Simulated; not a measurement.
Data:

```xyz
12
Lattice="-2.6509 2.5605 5.8115 2.6509 -2.5605 5.8115 2.6509 2.5605 -5.8115" Properties=species:S:1:pos:R:3 pbc="T T T"
Bi     0.0000     2.5605     3.0109
Bi     0.0000     0.0000    -0.1051
V      2.6509     0.0000     2.9589
V      0.0000     0.0000     5.7584
O      3.4146    -1.3112     3.8684
O      1.8872     1.3112     3.8684
O      1.2529     0.6767     6.6719
O      1.3980     1.8838     0.8603
O     -0.7637     1.3112     4.8489
O      3.4146     1.2493    -0.9627
O      1.3980    -0.6767     2.0454
O      3.9038     0.6767     2.0454
```

No spin polarisation.

The values are results of an electronic-structure code, r2SCAN, PAW, cutoff 500 eV, no spin-orbit coupling, earlier PAW set, not measurements. k-mesh 7×7×7 (Γ-centred); smearing 0.05 eV (Fermi–Dirac).

Task: Predict the space group and the gap character on the sampled k-points.

Result: Space group: C2/c (No. 15)
Gap character: direct on the sampled k-points, with both band edges at the mesh point k = (0.143, -0.143, -0.286) in the run's primitive reciprocal basis. This is a point on the mirror plane of the Brillouin zone, taken from a coarse mesh, so a finer mesh could part the edges and make the gap slightly indirect.

With Bi present, leaving out spin-orbit coupling can change the band edges. The cells carry an imposed strain or load. Whether these cells are dynamically stable was not tested. All final runs are without spin polarisation. The cell was made from VBiO₄ (space group I4_1/a, No. 88) by this change: uniaxial strain ε_xx = +3.53 %.
